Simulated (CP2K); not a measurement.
A self-consistent single point of Bi2Te3 (R3m, 5 atoms in the cell) with CP2K.

Level of theory: PBE, GPW, TZVP-MOLOPT-SR-GTH basis, GTH-PBE potentials (GTH_POTENTIALS) (CP2K).

```xyz
5
Lattice="10.5256 0.0000 0.0000 9.6051 4.3046 0.0000 9.6051 2.0539 3.7830" Properties=species:S:1:pos:R:3 pbc="T T T"
Bi    11.9429     2.5538     1.5194
Bi    17.8415     3.8151     2.2698
Te     0.0000     0.0000     0.0000
Te     6.2445     1.3353     0.7944
Te    23.4913     5.0232     2.9886
```

Reference input (self-consistent single point, DFT PBE, GPW, TZVP-MOLOPT-SR-GTH basis, GTH-PBE potentials (GTH_POTENTIALS)): CUTOFF = 400 Ry; REL_CUTOFF = 50 Ry; SMEAR/METHOD = FERMI_DIRAC; ELECTRONIC_TEMPERATURE = 116.05 K; KPOINTS/SCHEME = MONKHORST-PACK 3 3 3; XC_FUNCTIONAL = PBE; Bi/BASIS_SET = TZVP-MOLOPT-SR-GTH; Bi/POTENTIAL = GTH-PBE-q5; Te/BASIS_SET = TZVP-MOLOPT-SR-GTH; Te/POTENTIAL = GTH-PBE-q6; METHOD = GPW; EPS_DEFAULT = 1e-10. This run's input differs from it in these lines:

```diff
@@ -40,3 +40,3 @@
     &KPOINTS
-      SCHEME MONKHORST-PACK 3 3 3
+      SCHEME MONKHORST-PACK 4 4 4
     &END KPOINTS
```

Output (repeated stretches shortened):

```
 SCF WAVEFUNCTION OPTIMIZATION

  Step     Update method      Time    Convergence         Total energy    Change
     1 NoMix/Diag. 0.20E+00      -     0.51363149       -35.7227378018 -3.57E+01
     2 Broy./Diag. 0.20E+00      -     0.06340719       -35.6229758318  9.98E-02
     3 Broy./Diag. 0.20E+00      -     0.36971476       -35.5910257303  3.20E-02
     4 Broy./Diag. 0.20E+00      -     0.01293301       -35.7016182115 -1.11E-01
     5 Broy./Diag. 0.20E+00      -     0.07129654       -35.6501763088  5.14E-02
     6 Broy./Diag. 0.20E+00      -     0.00614106       -35.6406780652  9.50E-03
   [... 16 lines left out ...]
    23 Broy./Diag. 0.20E+00      -     0.00000064       -35.5958307003  5.04E-07
    24 Broy./Diag. 0.20E+00      -     0.00000074       -35.5958321544 -1.45E-06
    25 Broy./Diag. 0.20E+00      -     0.00000024       -35.5958327082 -5.54E-07
    26 Broy./Diag. 0.20E+00      -     0.00000007       -35.5958324587  2.49E-07
  *** SCF run converged in    26 steps ***

  Overlap energy of the core charge distribution:               0.00000000013112
  Self energy of the core charge distribution:                -76.29838004456829
  Core Hamiltonian energy:                                     15.29856375728489
  Hartree energy:                                              33.52171704228806
  Exchange-correlation energy:                                 -8.11773321384048
  Electronic entropic energy:                                  -0.00000000000006
  Fermi energy:                                                 0.16720224150004

  Total energy:                                               -35.59583245870476
  Total energy (extrapolated to T->0):                        -35.59583245870473

                     Mulliken Population Analysis

   [... lines left out ...]

 STRESS| Analytical stress tensor [bar]
 STRESS|                        x                   y                   z
 STRESS|      x        1.81936321736E+04  -7.65245346532E+02  -4.55164383918E+02
 STRESS|      y       -7.65245346532E+02   2.16078815328E+04  -9.76477127595E+01
 STRESS|      z       -4.55164383918E+02  -9.76477127595E+01   2.17127805536E+04
 STRESS| 1/3 Trace                                             2.05047647533E+04
```

The run converged in 26 iterations. Against the reference run the free energy falls by 8.7 meV/atom, the pressure goes from 2.18 to 2.05 GPa, the largest force goes from 0.358 to 0.442 eV/Å and the gap on the mesh goes from 0.305 to 0.507 eV.

The starting cell has typed, rounded lattice constants, without a prior relaxation at this level. Its lattice was rescaled by up to half a per cent. One atom was moved a little off its site on purpose. Spin-orbit coupling is off. Values carry the incompleteness of an atom-centred basis. Another mesh or the band path of this cell gives a smaller gap, so this value is not converged in the mesh.

Cost on one core of a shared machine: roughly 3 min.
